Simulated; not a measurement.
## What uniaxial strain ε_zz = −3.00 % does to Na2S

The reference is Na2S in the anti-fluorite structure (space group Fm-3m, No. 225; a = 6.501 Å). Axes: x, y, z lie along the cube axes.

Modification: the cell is compressed by 3.00 % along z with no lateral relaxation; the atoms relax in the strained cell.

The values are results of PBEsol, no SOC, not measurements. Γ-centred 9×9×9 mesh, Fermi–Dirac width 0.05 eV.

| quantity | base | changed | shift |
|---|---|---|---|
| volume per atom | 22.90 Å³ | 22.21 Å³ | -0.69 Å³ |
| space group | Fm-3m (No. 225) | I4/mmm (No. 139) | – |
| shortest interatomic distance | 2.815 Å | 2.787 Å | -0.028 Å |
| energy relative to the base (free energy F) | 0 meV/atom | +3.7 meV/atom | +3.7 meV/atom |
| pressure (mean of the normal stresses, compression positive) | 0.01 GPa | 0.95 GPa | +0.950 GPa |
| band gap | 2.43 eV | 2.49 eV | +0.06 eV |
| gap character | direct at Γ | direct at Γ | – |
| electron mass | 0.28 mₑ (at Γ) | 0.28 mₑ (at Γ) | – |
| valence-band top at Γ (three highest levels, from the VBM) | 0.00, 0.00, 0.00 eV | 0.00, -0.05, -0.05 eV | – |
| valley order (the lowest conduction-band minima on the path, energy above the VBM, named in the base's zone) | Γ 2.43 eV; X along ⟨100⟩ 3.70 eV | Γ 2.49 eV; X along [001] 3.67 eV; X along [100] 3.69 eV | – |
| stress (xx, yy, zz, yz, xz, xy; compression positive) | – | (0.56, 0.56, 1.74, 0.00, 0.00, 0.00) GPa | – |

Final structure:

```yaml
crystal:
  lattice:
    - [0.00000, 3.25070, 3.15318]
    - [3.25070, 0.00000, 3.15318]
    - [3.25070, 3.25070, 0.00000]
  atoms:
    - { symbol: Na, position: [0.25000, 0.25000, 0.25000] }
    - { symbol: Na, position: [0.75000, 0.75000, 0.75000] }
    - { symbol: S, position: [0.00000, 0.00000, 0.00000] }
```

Cost of the whole job for the changed cell (relaxation, final SCF and bands): very roughly 12 core-seconds.

Effective masses come from finite differences of ±0.01 Å⁻¹. No phonon test of stability was made. Labels are those of the standard path for the cell's own space group.
